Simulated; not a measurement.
Level of theory: PBE (plane waves to 420 eV, PAW).

Plane-averaged electrostatic potential energy along the normal, in eV from the Fermi level, for the (211) surface of NbP in its 1x1 cell (cut with top plane Nb + P, bottom plane Nb), the Nb and P of the top plane 0.25 Å apart in height in the ideal cut:

(z (Å), V (eV)): (4.08, 3.92); (4.38, 3.92); (4.67, 3.92); (4.96, 3.91); (5.25, 3.91); (5.54, 3.91); (5.83, 3.90); (6.12, 3.88); (6.42, 3.83); (6.71, 3.74); (7.00, 3.56); (7.29, 3.17); (7.58, 2.33); (7.88, 0.43); (8.17, -2.84); (8.46, -6.48); (8.75, -9.19); (9.04, -10.37); (9.33, -10.34); (9.62, -10.23); (9.92, -10.23); (10.21, -10.48); (10.50, -10.76); (10.79, -10.59); (11.08, -9.95); (11.38, -9.20); (11.67, -9.35); (11.96, -10.08); (12.25, -10.50); (12.54, -10.22); (12.83, -9.79); (13.12, -9.86); (13.42, -10.27); (13.71, -10.40); (14.00, -10.05); (14.29, -9.59); (14.58, -9.72); (14.88, -10.24); (15.17, -10.48); (15.46, -10.04); (15.75, -9.52); (16.04, -9.62); (16.33, -10.12); (16.62, -10.42); (16.92, -10.33); (17.21, -9.98); (17.50, -9.87); (17.79, -10.58); (18.08, -11.06); (18.38, -10.67); (18.67, -9.70); (18.96, -8.98); (19.25, -8.74); (19.54, -7.62); (19.83, -4.77); (20.12, -1.19); (20.42, 1.54); (20.71, 2.81); (21.00, 3.38); (21.29, 3.65); (21.58, 3.77); (21.88, 3.83); (22.17, 3.86); (22.46, 3.87); (22.75, 3.87); (23.04, 3.88); (23.33, 3.88); (23.62, 3.88); (23.92, 3.88)

Slab: 32 atoms, Nb16P16, 11.5 Å thick at the start; k 7x6x1, smearing 0.1 eV, dipole-corrected; all atoms relaxed; no symmetry held; no spin, no spin-orbit, no U.

The vacuum level lies 3.88 eV above the Fermi level over the top face and 3.92 eV above it under the bottom face.
